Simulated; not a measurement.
Starting geometry of a relaxation of a model of amorphous gallium oxide (Ga20O30), as a machine-learned potential (CHGNet) left it. It is a model cell: composition and starting density were chosen by hand, and all elements were melted together.

```
Ga2O3
1.0
    8.73821     0.00000     0.00000
    0.00000     8.73821     0.00000
    0.00000     0.00000     8.73821
Ga O
20 30
Direct
  0.81021   0.56761   0.71419
  0.16513   0.72071   0.94144
  0.01496   0.79279   0.22710
  0.50037   0.80232   0.11504
  0.69600   0.69715   0.39638
  0.10523   0.40615   0.58494
  0.63339   0.24996   0.84687
  0.40737   0.94104   0.45090
  0.29610   0.61469   0.35298
  0.77251   0.96473   0.62894
  0.26212   0.05227   0.10540
  0.05834   0.79643   0.58033
  0.43741   0.28731   0.54168
  0.76898   0.85221   0.94465
  0.17475   0.06759   0.72677
  0.61598   0.14152   0.20129
  0.01802   0.19674   0.26076
  0.21477   0.33371   0.92997
  0.77231   0.37447   0.38418
  0.68148   0.48959   0.05278
  0.14907   0.62925   0.20803
  0.61577   0.68119   0.98242
  0.17427   0.26682   0.13542
  0.15642   0.85507   0.76880
  0.29159   0.44053   0.47950
  0.78065   0.42348   0.86808
  0.09828   0.27277   0.74786
  0.49183   0.69200   0.29923
  0.97888   0.00504   0.59142
  0.31120   0.84688   0.04013
  0.90089   0.77596   0.40296
  0.23702   0.53291   0.89384
  0.09119   0.99675   0.23541
  0.97885   0.32249   0.43513
  0.76221   0.53799   0.24091
  0.32490   0.10041   0.56450
  0.48789   0.33920   0.73262
  0.29642   0.12957   0.90601
  0.95944   0.77854   0.02043
  0.25417   0.79002   0.47382
  0.71756   0.05802   0.81490
  0.66750   0.94444   0.11281
  0.59231   0.25227   0.40055
  0.81736   0.22046   0.21645
  0.78756   0.77771   0.74448
  0.42478   0.03292   0.25348
  0.61779   0.89171   0.49494
  0.70362   0.52956   0.53456
  0.01361   0.58829   0.64172
  0.56998   0.29834   0.05163
```

Level of theory: PBE, scalar-relativistic without spin-orbit coupling (plane waves to 420 eV, PAW). Sampling: one k-point at (1/4, 1/4, 1/4); Fermi-Dirac width 0.02 eV; no spin polarisation. The cell may change its volume, not its shape.

Neighbours within Ga-Ga 2.68 Å, Ga-O 2.28 Å, O-O 1.58 Å count as bonded. Two cations that share two anions don't count as bonded, nor two that share one unless they lie closer than Ga-Ga 2.61 Å.

Question: What does the relaxation do?

Answer: The energy falls by 2 meV/atom in 6 steps, and the largest force component goes from 0.42 to 0.014 eV/Å. Self-consistency was reached. The volume changes by +0.0 %, to 667.2 Å³ (the energy change holds a step of up to some meV/atom where a fresh plane-wave basis is taken at the new cell). Stress components of up to 2.2 GPa stay. Mean coordination at one set of cut-offs (metal atoms count anions alone where O, N, F or Cl are present): Ga 4.35 to 4.35, O 2.90 to 2.90.

Question: Which 12 atoms move most, and how (Å, apart from the cell's own change and a common shift)?

Answer: 
```json
[
 {"atom": "O37", "dx": "0.08", "dy": "0.00", "dz": "-0.03"},
 {"atom": "O21", "dx": "-0.06", "dy": "-0.04", "dz": "0.05"},
 {"atom": "O45", "dx": "0.08", "dy": "0.00", "dz": "-0.02"},
 {"atom": "O44", "dx": "-0.01", "dy": "0.04", "dz": "-0.06"},
 {"atom": "O32", "dx": "0.06", "dy": "0.01", "dz": "0.04"},
 {"atom": "O30", "dx": "-0.05", "dy": "-0.01", "dz": "0.05"},
 {"atom": "O31", "dx": "-0.05", "dy": "0.03", "dz": "0.02"},
 {"atom": "O34", "dx": "-0.03", "dy": "-0.03", "dz": "0.03"},
 {"atom": "Ga19", "dx": "0.01", "dy": "0.02", "dz": "-0.05"},
 {"atom": "O24", "dx": "0.05", "dy": "-0.01", "dz": "-0.01"},
 {"atom": "Ga18", "dx": "-0.02", "dy": "0.01", "dz": "0.04"},
 {"atom": "Ga10", "dx": "0.03", "dy": "-0.02", "dz": "-0.04"}
]
```
